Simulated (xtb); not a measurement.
xtb 6.7.1, GFN2-xTB: Ta(O)(OH)(NMe2)2 (C[N](C)[Ta](=[O])([OH])[N](C)C), 22 atoms. The geometry is a generated start, not checked to be a minimum at this level.

```yaml
run_flags: --grad
method: GFN2-xTB
"--acc": 1 (default)
"--etemp (K)": 300 (default)
basis_functions: 55
valence_electrons: 56
```

```xyz
22

Ta     1.1178    -0.4203     0.3634
O      2.4551     0.0719    -0.5942
O      1.3916    -1.5253     1.8300
H      1.9695    -1.9997     2.4254
N     -0.2585    -1.1864    -0.9130
C     -0.9800    -2.4113    -0.6311
C     -0.3277    -0.8816    -2.3293
H     -2.0343    -2.3195    -0.9239
H     -0.5545    -3.2623    -1.1859
H     -0.9400    -2.6391     0.4349
H      0.1154    -1.6857    -2.9333
H     -1.3714    -0.7549    -2.6434
H      0.2163     0.0427    -2.5199
N      0.2394     1.3475     0.7740
C     -0.9301     1.4707     1.6210
C      0.7965     2.6542     0.4822
H     -0.6818     1.9475     2.5808
H     -1.6981     2.0850     1.1328
H     -1.3544     0.4858     1.8194
H      0.0685     3.2767    -0.0532
H      1.0809     3.1820     1.4044
H      1.6797     2.5222    -0.1411
```

Charge 0 and multiplicity 1 are set for this test and not shown to be the ground state.

One run each on 1 thread. Values of broydamp tried: 0.02, 0.05, 0.1, 0.2, 0.4 (default), 0.6, 0.8, 1.

### Question
Which value of broydamp needs the fewest SCC iterations, and what happens away from it?

### Answer
Fewest SCC iterations, within one of each other: 0.2 with 15, 0.4 (default) with 14, 0.6 with 15. The count rises to 22 at 0.02. All converge to one solution.

```
broydamp       SCC iterations            end
-------------  --------------  -------------
0.02                       22  same solution
0.05                       21  same solution
0.1                        19  same solution
0.2                        15  same solution
0.4 (default)              14  same solution
0.6                        15  same solution
0.8                        18  same solution
1                          19  same solution
```
